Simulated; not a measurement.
The reference is Li in the bcc (W type) structure (space group Im-3m, No. 229; a = 3.435 Å; relaxed with 0.1 eV smearing). Axes: x, y, z lie along the cube axes.

The values are results of PBE, spin-orbit coupling left out, not measurements.

Base values:

```
Item                             Value
-----------------------------  -------
Shortest interatomic distance  2.975 Å
```

One thing is altered: tensor shear ε_xy = +1.14 % (engineering shear γ = 0.0228); the atoms relax in the strained cell.

### Question
Estimate the effect on the energy relative to the base.

### Answer
The energy increases by 0.4 meV/atom.

### Question
Estimate the effect on the stress.

### Answer
The stress (xx, yy, zz, yz, xz, xy; compression positive) comes out as (0.0, 0.0, 0.0, 0.0, 0.0, -0.3) GPa.

### Question
How does this affect the shortest interatomic distance?

### Answer
The shortest interatomic distance decreases by 0.023 Å (2.975 Å → 2.952 Å).

No phonon test of stability was made.
